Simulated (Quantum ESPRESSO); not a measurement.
Output of a Quantum ESPRESSO run (abridged):

```
     Message from routine setup:
     using ibrav=0 with symmetry is DISCOURAGED, use correct ibrav instead
     G-vector sticks info
     --------------------
     sticks:   dense  smooth     PW     G-vecs:    dense   smooth      PW
     Sum        1647     827    313                27115     9607    2291

     bravais-lattice index     =            0
     lattice parameter (alat)  =       8.6399  a.u.
     unit-cell volume          =     280.7306 (a.u.)^3
     number of atoms/cell      =            3
     number of atomic types    =            2
     number of electrons       =        22.00
     number of Kohn-Sham states=           15
     kinetic-energy cutoff     =      40.0000  Ry
     charge density cutoff     =     320.0000  Ry
     scf convergence threshold =      1.0E-10
     mixing beta               =       0.7000
     number of iterations used =            8  plain     mixing
     Exchange-correlation= SLA  PW   PSX  PSC
                           (   1   4  10   8   0   0   0)

     crystal axes: (cart. coord. in units of alat)
               a(1) = (  -0.354665   0.354665   0.865116 )
               a(2) = (   0.354665  -0.354665   0.865116 )
               a(3) = (   0.354665   0.354665  -0.865116 )

     reciprocal axes: (cart. coord. in units 2 pi/alat)
               b(1) = (  0.000000  1.409782  0.577957 )
               b(2) = (  1.409782  0.000000  0.577957 )
               b(3) = (  1.409782  1.409782  0.000000 )

     ./si_pbesol_v1.uspp.F.UPF
     Pseudo is Ultrasoft + core correction, Zval =  4.0
     Using radial grid of  899 points,  6 beta functions with:
     Q(r) pseudized with  8 coefficients,  rinner =    0.900   0.900   0.900
                                                       0.900   0.900

     ./w_pbesol_v1.2.uspp.F.UPF
     Pseudo is Ultrasoft + core correction, Zval = 14.0
     Using radial grid of  923 points,  8 beta functions with:
     Q(r) pseudized with  6 coefficients,  rinner =    1.350   1.350   1.350
                                                       1.350   1.350   1.350
                                                       1.350

     atomic species   valence    mass     pseudopotential
     Si                4.00    28.08500     Si( 1.00)
     W                14.00   183.84000     W ( 1.00)

     16 Sym. Ops., with inversion, found

   Cartesian axes

     site n.     atom                  positions (alat units)
         1        Si     tau(   1) = (   0.0000000   0.0000000   1.1506045  )
         2        Si     tau(   2) = (   0.0000000   0.0000000   0.5796278  )
         3        W      tau(   3) = (   0.0000000   0.0000000   0.0000000  )

     number of k points=   126  Fermi-Dirac smearing, width (Ry)=  0.0073

     Number of k-points >= 100: set verbosity='high' to print them.

     Dense  grid:    27115 G-vectors     FFT dimensions: (  50,  50,  50)

     Smooth grid:     9607 G-vectors     FFT dimensions: (  36,  36,  36)

     Initial potential from superposition of free atoms

     starting charge      21.8984, renormalised to      22.0000

     negative rho (up, down):  6.159E-02 0.000E+00

     Self-consistent Calculation

     iteration #  1     ecut=    40.00 Ry     beta= 0.70
     Davidson diagonalization with overlap
     ethr =  1.00E-02,  avg # of iterations =  3.0

     Threshold (ethr) on eigenvalues was too large:
     Diagonalizing with lowered threshold

     Davidson diagonalization with overlap
     ethr =  1.99E-04,  avg # of iterations =  3.3

     negative rho (up, down):  6.352E-02 0.000E+00

     total energy              =    -178.24834911 Ry
     estimated scf accuracy    <       0.04862105 Ry

     iteration #  2     ecut=    40.00 Ry     beta= 0.70
     Davidson diagonalization with overlap
     ethr =  2.21E-04,  avg # of iterations =  2.0

     negative rho (up, down):  6.470E-02 0.000E+00

     total energy              =    -178.24944704 Ry
     estimated scf accuracy    <       0.01940439 Ry

     iteration #  3     ecut=    40.00 Ry     beta= 0.70
     Davidson diagonalization with overlap
     ethr =  8.82E-05,  avg # of iterations =  2.4

     negative rho (up, down):  6.503E-02 0.000E+00

     total energy              =    -178.25472089 Ry
     estimated scf accuracy    <       0.01173848 Ry

   [... 5 blocks of this kind left out ...]

     iteration #  9     ecut=    40.00 Ry     beta= 0.70
     Davidson diagonalization with overlap
     ethr =  1.41E-12,  avg # of iterations =  3.1

     negative rho (up, down):  6.496E-02 0.000E+00

     total energy              =    -178.25678124 Ry
     estimated scf accuracy    <          1.0E-10 Ry

     iteration # 10     ecut=    40.00 Ry     beta= 0.70
     Davidson diagonalization with overlap
     ethr =  4.56E-13,  avg # of iterations =  2.0

     negative rho (up, down):  6.496E-02 0.000E+00

     End of self-consistent calculation

     Number of k-points >= 100: set verbosity='high' to print the bands.

     the Fermi energy is    16.0932 ev

!    total energy              =    -178.25678124 Ry
     estimated scf accuracy    <          4.9E-14 Ry
     smearing contrib. (-TS)   =      -0.00093176 Ry
     internal energy E=F+TS    =    -178.25584948 Ry

     The total energy is F=E-TS. E is the sum of the following terms:
     one-electron contribution =     -31.84174961 Ry
     hartree contribution      =      27.51890954 Ry
     xc contribution           =     -49.85550266 Ry
     ewald contribution        =    -124.07750674 Ry

     convergence has been achieved in  10 iterations

     negative rho (up, down):  6.496E-02 0.000E+00

     Forces acting on atoms (cartesian axes, Ry/au):

     atom    1 type  1   force =     0.00000000    0.00000000   -0.00025820
     atom    2 type  1   force =    -0.00000000   -0.00000000    0.00025820
     atom    3 type  2   force =     0.00000000    0.00000000    0.00000000

     Total force =     0.000365     Total SCF correction =     0.000000

     negative rho (up, down):  6.496E-02 0.000E+00
          total   stress  (Ry/bohr**3)                   (kbar)     P=      -92.73
  -0.00061508   0.00000000   0.00000000          -90.48        0.00        0.00
   0.00000000  -0.00061508   0.00000000            0.00      -90.48        0.00
  -0.00000000   0.00000000  -0.00066086           -0.00        0.00      -97.22

   JOB DONE.
```

Reconstruct the input of this run.

Other spellings and defaults could give the same log, and not every line can be read from it. The input that was run (DFT, PBEsol, plane waves, GBRV 1.5 ultrasoft (PBESOL) pseudopotentials):

```fortran
&CONTROL
  calculation = 'scf'
  prefix = 'WSi2'
  outdir = './tmp/'
  pseudo_dir = './'
  tprnfor = .true.
  tstress = .true.
/
&SYSTEM
  ibrav = 0
  nat = 3
  ntyp = 2
  ecutwfc = 40
  ecutrho = 320
  occupations = 'smearing'
  smearing = 'fermi-dirac'
  degauss = 0.0073499
/
&ELECTRONS
  conv_thr = 1.0d-10
/
ATOMIC_SPECIES
Si    28.0850  si_pbesol_v1.uspp.F.UPF
W    183.8400  w_pbesol_v1.2.uspp.F.UPF
ATOMIC_POSITIONS {crystal}
Si    0.6650000000    0.6650000000    0.0000000000
Si    0.3350000000    0.3350000000    0.0000000000
W     0.0000000000    0.0000000000    0.0000000000
K_POINTS {automatic}
11 11 11  1 1 1
CELL_PARAMETERS {angstrom}
  -1.6215320000     1.6215320000     3.9553240000
   1.6215320000    -1.6215320000     3.9553240000
   1.6215320000     1.6215320000    -3.9553240000
```

The starting cell has typed, rounded lattice constants, without a prior relaxation at this level. Its lattice was rescaled by a random factor within 2.5 % of one. Spin polarisation is off. With a pressure of about -9 GPa the cell is away from its equilibrium volume at this level.
